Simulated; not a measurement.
Start from Mg$_{2}$Sn (space group Fm-3m, No. 225; relaxed with 0.1 eV smearing).

```xyz
3
Lattice="0.0000 3.4088 3.4088 3.4088 0.0000 3.4088 3.4088 3.4088 0.0000" Properties=species:S:1:pos:R:3 pbc="T T T"
Sn     0.0000     0.0000     0.0000
Mg     1.7044     1.7044     1.7044
Mg     5.1132     5.1132     5.1132
```

Cartesian axes are those of the cell as printed.

Computed with PBE, spin-orbit coupling left out.

For the base:

- Band gap: zero

Now apply this change: strain tensor (xx, yy, zz, yz, xz, xy) = (+1.80, −1.67, −2.17, −0.90, −0.31, −0.63) %; the atoms relax in the strained cell.

Task: Estimate the effect on the stress, largest internal atomic displacement, band gap and energy relative to the base.

Result: The stress (xx, yy, zz, yz, xz, xy; compression positive) is (-0.3, 1.4, 1.6, 0.6, 0.2, 0.4) GPa; the largest internal atomic displacement amounts to 0.017 Å; the band gap remains zero; the energy increases by 6.4 meV/atom.

Stability against distortions was not tested.
